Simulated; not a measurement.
**C2H4 on wurtzite AlN(10-10)**

Surface: wurtzite AlN(10-10), 3x2 cell, 3 double layers, lowest double layer fixed; cell 9.3 x 10.0 Å; about 6 Å thick over the host's atoms, 24 atoms held. The numbers are results of PBE-D3(BJ) (plane waves to 420 eV, PAW), not measurements. k mesh 1 x 1 x 1. The slab states were run without spin polarisation. A denser mesh hardly changes the barriers and reaction energies below, but a thicker slab or a larger cell can move such energies by a tenth of an eV or more. Each barrier is the saddle point's height over the relaxed start (climbing-image NEB, finished by a saddle search where needed); no vibrational corrections are included. The saddle order is not shown. The ends were relaxed from one prepared geometry each.

1. C2H4 binds by two atoms to two surface sites (to an N site 1.8 Å from the first): barrier 0.16 eV forward and 1.00 eV back, reaction energy -0.83 eV. The reagent first adsorbs with -0.82 eV.
2. C2H4 binds by two atoms to two surface sites (to an N site 3.2 Å from the first): barrier 0.10 eV forward and 0.82 eV back, reaction energy -0.72 eV. The reagent first adsorbs with -0.82 eV.

Sign convention: final minus initial. Adsorption energies are against the free molecule and the surface state that the step starts from.

Tried once and not found as planned:
- C2H4 binds by two atoms to two surface sites (to an N site 3.6 Å from the first): the run ended elsewhere (formed: N(12)-C(c1), Al(13)-C(c0); broken: none).
